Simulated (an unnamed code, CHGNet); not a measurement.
For YOF (P4/nmm, No. 129, 6 atoms in the cell; start mp-10219), the machine-learned potential CHGNet 0.3.0 (trained on PBE and PBE+U data) gives:

```
Item                   Value
-------------------  -------
lattice parameter a  3.873 Å
lattice parameter c  5.522 Å
```

Question: What does PBE (unnamed code, PAW) give for the same quantities?

Answer: 
- lattice constant a: 3.860 Å (shrinks by 0.3 %)
- lattice parameter c: 5.500 Å (shrinks by 0.4 %)

Changes are worked out from the printed values.

Unless a cell is named, each level is at its own relaxed cell (CHGNet 0.3.0 13.80, PBE 13.66 Å³/atom).

Caveats: the relaxation could not lower the start's symmetry, so the cell can be a saddle point above a distorted one (CHGNet 0.3.0, PBE). The unnamed code's density-functional and Hartree–Fock values are scalar-relativistic unless marked +SOC, with PAW data made under PBE.

A start named mp-… is a Materials Project structure, which need not be a measured phase.
